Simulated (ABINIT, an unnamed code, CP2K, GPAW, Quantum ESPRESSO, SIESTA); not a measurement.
## Code comparison for BaS₃ (P-42_1m, 8 atoms in the cell)

Self-consistent single point, at a second geometry (lattice scaled by 0.98). First geometry:

```xyz
8
Lattice="7.0966 0.0000 0.0000 0.0000 7.0966 0.0000 0.0000 0.0000 4.3037" Properties=species:S:1:pos:R:3 pbc="T T T"
Ba     3.5483     3.5483     0.0000
Ba     0.0000     0.0000     0.0000
S      4.8106     5.8342     2.0451
S      5.8342     2.2859     2.2586
S      2.2859     1.2623     2.0451
S      1.2623     4.8106     2.2586
S      3.5483     0.0000     0.9103
S      0.0000     3.5483     3.3934
```

Shared settings, as the unnamed code writes them: kpoints.mp_grid.grid = 3 3 5; scf.occupations.method = fixed. Potentials and cutoffs stand in the table.

```
code                                                                                                                                      model  ΔF from the first geometry (meV/atom)  pressure (GPa)  largest force (eV/Å)  gap on the mesh (eV)       cutoff
----------------  -----------------------------------------------------------------------------------------------------------------------------  -------------------------------------  --------------  --------------------  --------------------  -----------
ABINIT                                                           PBEsol, norm-conserving pseudopotentials (PseudoDojo nc-sr-04 PBEsol standard)                                  -34.4           -2.20                 0.216                 1.368        28 Ha
Quantum ESPRESSO                                                          PBEsol, PseudoDojo standard norm-conserving (PBESOL) pseudopotentials                                  -34.4           -2.20                 0.216                 1.368        60 Ry
SIESTA            GGA PBEsol, numerical atomic orbitals DZP, PseudoDojo PBEsol standard norm-conserving potentials (rewritten from UPF to PSML)                                  -25.3           -1.14                 0.814                 1.960  grid 400 Ry
CP2K                                                                 PBEsol, GPW, DZVP-MOLOPT-SR-GTH basis, GTH-PBE potentials (GTH_POTENTIALS)                                  -25.3           -1.13                 0.336                 1.327  grid 500 Ry
GPAW                                                                                      PBEsol, GPAW PAW datasets PBEsol (made by gpaw-setup)                                  -30.1           -1.78                 0.255                 1.333       550 eV
unnamed                                                                                                         PBEsol, PAW files made with PBE                                  -33.9           -2.16                 0.233                 1.375       420 eV
```

Size of the force on each atom (eV/Å): Sizes of forces hide their directions.

```csv
code,Ba1,Ba2,S3,S4,S5,S6,S7,S8
ABINIT,0.000,0.000,0.216,0.216,0.216,0.216,0.191,0.191
Quantum ESPRESSO,0.000,0.000,0.216,0.216,0.216,0.216,0.191,0.191
SIESTA,0.000,0.000,0.814,0.814,0.814,0.814,0.633,0.633
CP2K,0.000,0.000,0.336,0.336,0.336,0.336,0.277,0.277
GPAW,0.000,0.000,0.255,0.255,0.255,0.255,0.233,0.233
unnamed code,0.000,0.000,0.233,0.233,0.233,0.233,0.205,0.205
```

Gaps are read on the mesh.

The spread over the programs that give each value: ΔF from the first geometry within 9.1 meV/atom; pressure within 1.07 GPa; largest force within 0.598 eV/Å; gap on the mesh within 0.633 eV.

SIESTA and CP2K use small atom-centred bases, whose incompleteness enters pressures, forces and empty levels differently from a plane-wave cutoff. The unnamed code's pressure is given at a fixed set of plane waves, as the other plane-wave codes print theirs. In the pressure, SIESTA (by 1.04) and CP2K (by 1.05) lie more than 1 GPa from the median of the plane-wave programs. In the gap, SIESTA (by 0.592) lies more than 0.12 eV from the median of the plane-wave programs. In the force vectors, SIESTA (by 0.592) and CP2K (by 0.114) lie more than 0.08 eV/Å from the median of the plane-wave programs.

The starting cell comes from a database of computed structures (which also holds hypothetical and non-ambient phases and stackings), without a prior relaxation at this level. Its lattice was rescaled by a random factor within 2.5 % of one. For this run, on top of that: lattice scaled by 0.98.

Keys are those of the unnamed code.
